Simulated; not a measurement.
## BeNi: 2 layers

Take BeNi in the CsCl type structure (space group Pm-3m, No. 221; a = 2.583 Å; non-magnetic; a cell from a computed database, its experimental status unchecked) as the base. Axes: x, y, z lie along the cube axes.

Perturbation: a free-standing slab of 2 layers (4 atoms, 2 a layer) is cut normal to [110], with 15 Å of vacuum and the in-plane cell held at bulk.

Computed with PBEsol, spin-orbit coupling left out. Settings: 18×13×1 k-points, 0.05 eV Fermi–Dirac smearing, for the changed cell.

```csv
quantity,base,changed,shift
layer's space group (with vacuum),–,Pmma (No. 51),–
shortest interatomic distance,2.237 Å,2.203 Å,-0.034 Å
band gap,zero,zero,–
excess energy per area of both faces (slab less bulk energy over the cell's area: twice a surface energy) (uncertain by up to 0.07 J/m²),–,5.3 J/m²,–
```

Cost of the whole job for the changed cell (relaxation, final SCF and bands): roughly 120 core-seconds.

Slab and bulk use different k-meshes, which limits the precision of the excess energy. Whether these cells are dynamically stable was not tested. Seeded moments were not kept for the base. The final runs are not spin-polarised.
